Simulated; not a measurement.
Given:

```xyz
1
Lattice="0.0000 1.8619 1.8619 1.8619 0.0000 1.8619 1.8619 1.8619 0.0000" Properties=species:S:1:pos:R:3 pbc="T T T"
Zn     0.0000     0.0000     0.0000
```

These are PBEsol, DFPT electron-phonon coupling, linearised Boltzmann equation (plane waves, PAW, scalar-relativistic) values and carry that method's errors. Condition of this run: hydrostatic pressure 10 GPa (the target of the relaxation). Geometry: relaxed with this functional, without spin-orbit coupling, then loaded as said.

**Question.** Predict the intrinsic resistivity at 300 K.

**Answer.** 3.7 μΩ·cm.

**Question.** And the electrons' mean free path at that temperature?

**Answer.** 17.2 nm, weighted by the current that each state carries. Wires not much wider than this gain resistivity from their walls.

A metal at this level (no band gap). Only scattering by harmonic phonons is included (no impurities, grain boundaries, electron-electron scattering or thermal expansion). Spin-orbit coupling is left out. Halving the electron mesh (40x40x40) moves the resistivity by up to 1 % at 300 K, the mean free path by up to 1 %. Smearing 0.20 eV; phonons on a 6x6x6 q mesh, which this run doesn't test.

Zn (Fm-3m) is not the form stable at room temperature and pressure; it is a metastable, high-pressure, high- or low-temperature or hypothetical form.
